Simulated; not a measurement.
Consider a (0001) superlattice of 1 layers of GaP and 9 of GaAs (both in the wurtzite type), in-plane lattice that of GaP; the cell holds Ga10P1As9 (GaP and GaAs held in this type, which need not be the stable form).

These are PBE (plane waves to 420 eV, PAW) values and carry that method's errors. No spin–orbit coupling; PBE gaps are too small against experiment. Its k-point mesh 9×9×1, Fermi–Dirac width 0.01 eV.

Task: Predict its period and gap.

Result: The period is 33.70 Å and the in-plane lattice vector is 3.882 Å. The strain of bulk GaAs held on this lattice, in plane and along the normal comes out as -4.15 %, then +1.58 %. The PBE gap of the superlattice over the mesh and listed points off it is 0.37 eV.
